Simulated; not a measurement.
Start from HfO$_{2}$ (space group P4_2/nmc, No. 137; a = 3.6048 Å, c = 5.2650 Å). Axes: x, y, z lie along a, b, c of the conventional cell.

Computed with PBE, no spin-orbit coupling, earlier PAW set.

Before the change:

- Band gap: 4.67 eV
- Electron mass: 0.88, 0.88, 1.03 mₑ (at Γ)

It is then changed as follows: tensor shear ε_xy = −0.91 % (engineering shear γ = -0.0182); the atoms relax in the strained cell.

Task: Estimate the effect on the band gap and electron mass.

Result: The band gap falls by 0.03 eV to 4.64 eV; the electron mass (principal values) goes from 0.88, 0.88, 1.03 mₑ (at Γ) to 0.87, 0.94, 1.07 mₑ (at Γ).

Spin-orbit coupling, missing from the scalar runs, can matter with Hf. Masses are band curvatures over ±0.01 Å⁻¹ around the edge. Whether these cells are dynamically stable was not tested. This is not the structure that HfO2 has at room temperature and ambient pressure.
